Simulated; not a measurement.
Consider GaP in the zinc blende structure (space group F-43m, No. 216; a = 5.506 Å). Axes: x, y, z lie along the cube axes.

Modification: the symmetric strain tensor [0.0216 0.0030 0.0068; 0.0030 -0.0198 0.0076; 0.0068 0.0076 -0.0174], atoms relaxed at fixed cell.

Levels (PAW): PBE (420 eV, spin-orbit coupling left out); PBE+SOC (420 eV, spin-orbit coupling included).

The geometry is relaxed with PBE.

- PBE valence-band top at Γ = 0.00, -0.12, -0.32 eV
- PBE pressure = 1.28 GPa
- PBE lowest conduction level above the VBM at special points = R 1.34 eV; V 1.38 eV; Z 1.41 eV; X 1.43 eV
- PBE gap character = indirect, Γ → Γ–V (87 % along)

With PBE+SOC at the same geometry, the valence-band top at Γ (three highest Kramers pairs, from the VBM) changes from 0.00, -0.12, -0.32 eV to 0.00, -0.13, -0.34 eV; the pressure hardly moves (1.28 GPa against 1.26 GPa); the lowest conduction level above the VBM at special points becomes R 1.34 eV; V 1.37 eV; Z 1.40 eV; X 1.42 eV (PBE: R 1.34 eV; V 1.38 eV; Z 1.41 eV; X 1.43 eV); the gap character remains indirect, Γ → Γ–V (87 % along).

Single points use the geometry relaxed with PBE. The spin-orbit shifts are approximate. Stability against distortions was not tested. Real unstrained GaP has an indirect gap; PBE at its own relaxed lattice constant makes the unstrained crystal direct at Γ (1.58 eV), so the indirect gap here appears in PBE only with the strain. k-point labels follow each cell's own Brillouin zone.
